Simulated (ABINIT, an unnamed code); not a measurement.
An unnamed-code input for a self-consistent single point of CsCdCl3 (Pm-3m, 5 atoms in the cell) (DFT, PBEsol, plane waves, PAW files made with PBE):

Unnamed-code input:
```yaml
# CsCdCl3
crystal:
  lattice:
    - [5.320203, 0.000000, 0.000000]
    - [0.000000, 5.320203, 0.000000]
    - [0.000000, 0.000000, 5.320203]
  atoms:
    - { symbol: Cs, position: [0.000000, 0.000000, 0.000000] }
    - { symbol: Cd, position: [0.500000, 0.500000, 0.500000] }
    - { symbol: Cl, position: [0.000000, 0.500000, 0.500000] }
    - { symbol: Cl, position: [0.500000, 0.000000, 0.500000] }
    - { symbol: Cl, position: [0.500000, 0.500000, 0.000000] }
basis:
  ecutwfc: 30.9 Ry
kpoints:
  mp_grid: { grid: [5, 5, 5] }
hamiltonian:
  xc: pbesol
  pseudopotentials: { paw: { folder: ./paw }, kind: paw }
scf:
  occupations: { method: fixed }
output:
  forces: true
  eigenvalues: true
  stress: true
```

**Question.** Write the same calculation as an input for ABINIT.

**Answer.** One input that does it (others would too):

```
# CsCdCl3, JTH v2.0 PBE PAW
pp_dirpath "./"
pseudos "Cs.GGA_PBE-JTH.xml, Cd.GGA_PBE-JTH.xml, Cl.GGA_PBE-JTH.xml"
acell 3*1.0
rprim
        10.0537265974    0.0000000000    0.0000000000
         0.0000000000   10.0537265974    0.0000000000
         0.0000000000    0.0000000000   10.0537265974
natom 5
ntypat 3
znucl 55 48 17
typat 1 2 3 3 3
xred
         0.0000000000    0.0000000000    0.0000000000
         0.5000000000    0.5000000000    0.5000000000
         0.0000000000    0.5000000000    0.5000000000
         0.5000000000    0.0000000000    0.5000000000
         0.5000000000    0.5000000000    0.0000000000
ecut 707 eV
pawecutdg 1415 eV
ixc -116133
occopt 1
nband 23
kptopt 1
ngkpt 5 5 5
nshiftk 1
shiftk 0 0 0
nstep 80
toldfe 1.0e-09
prtwf 0
prtden 0
prtvol 1
```

Basis settings and potentials, where a program has them, do not carry over. This input uses DFT, PBEsol, plane waves, PAW (JTH v2.0 PBE PAW, files made for PBE).

The starting cell comes from a database of computed structures (which also holds hypothetical and non-ambient phases and stackings), without a prior relaxation at this level. Its lattice was rescaled by a random factor within 2.5 % of one.
